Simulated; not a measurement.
BeTe: point defects

The parent structure is a 16-atom supercell of BeTe in the zinc blende structure (space group F-43m, No. 216; a = 5.664 Å) at its relaxed geometry.

One neutral defect a cell, atoms relaxed at fixed cell.

All numbers come from plane-wave PAW DFT at the PBE level (unnamed code 420 eV), scalar-relativistic without spin-orbit coupling.

| change | largest displacement of a host atom from its site in the perfect cell | pressure |
|---|---|---|
| perfect supercell | – | 0.0 GPa |
| Li interstitial (started 2.31 Å from the nearest host atom) | 0.07 Å | 0.9 GPa |
| Sr on a Be site | 0.36 Å | 8.6 GPa |
| Sb on a Te site | 0.02 Å | -0.2 GPa |
| Be interstitial (started 2.45 Å from the nearest host atom) | 0.05 Å | 1.1 GPa |
| H interstitial (started 2.31 Å from the nearest host atom) | 0.21 Å | 0.6 GPa |

In so small a cell the defect repeats every few ångströms: this is an ordered compound, not a dilute defect. The mesh was chosen for an insulator and is coarse for the gapless case. Seeded moments were not kept for Li interstitial (started 2.31 Å from the nearest host atom), Sr on a Be site, Sb on a Te site and Be interstitial (started 2.45 Å from the nearest host atom) and more.
